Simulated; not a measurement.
The reference is AgBr in the rock salt structure (space group Fm-3m, No. 225; a = 5.785 Å). Axes: x, y, z lie along the cube axes.

All numbers come from r2SCAN (PAW, no spin-orbit coupling).

Strains are applied to the cell and any free atomic positions relax.

One change was made to it. Results:

| quantity | base | after |
|---|---|---|
| smallest direct gap | 3.20 eV | 3.16 eV |
| band gap | 1.29 eV | 1.28 eV |

**Question.** Name the change that was made.
A) tensor shear ε_xy = −0.92 %
B) isotropic strain −0.36 %
C) strain tensor (xx, yy, zz, yz, xz, xy) = (+1.65, −0.24, +1.85, −1.17, +0.75, +0.50) %

**Answer.** A, tensor shear ε_xy = −0.92 %. For comparison, the smallest direct gap in the other runs: isotropic strain −0.36 % gives 3.24 eV; strain tensor (xx, yy, zz, yz, xz, xy) = (+1.65, −0.24, +1.85, −1.17, +0.75, +0.50) % gives 3.01 eV.

Stability against distortions was not tested.
